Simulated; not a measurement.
Take CdS in the wurtzite structure (space group P6_3mc, No. 186; a = 4.124 Å, c = 6.708 Å) as the base. Axes: x lies along a and z along c of the hexagonal cell.

Method: PBEsol, PAW, 420 eV (no spin-orbit coupling).

Modification: uniaxial strain ε_zz = −3.00 %, all other strain components held at zero, atoms relaxed at fixed cell.

Task: Predict the stress tensor and what it implies for the stiffness.

Result: Stress of the strained cell less that of the base (GPa, compression positive):
```
   1.51    0.00    0.00
   0.00    1.51    0.00
   0.00    0.00    2.87
```

Then −Δσ_ii/ε with ε = -0.0300 gives secant stiffness values (nonlinear terms included at this strain): C33 ≈ 96 GPa, C13 ≈ 50 GPa and C23 ≈ 50 GPa.

As a check, the harmonic strain energy −½ V₀ Δσ:ε is 6.6 meV/atom; the computed energy rise is 6.7 meV/atom.

No phonon test of stability was made.
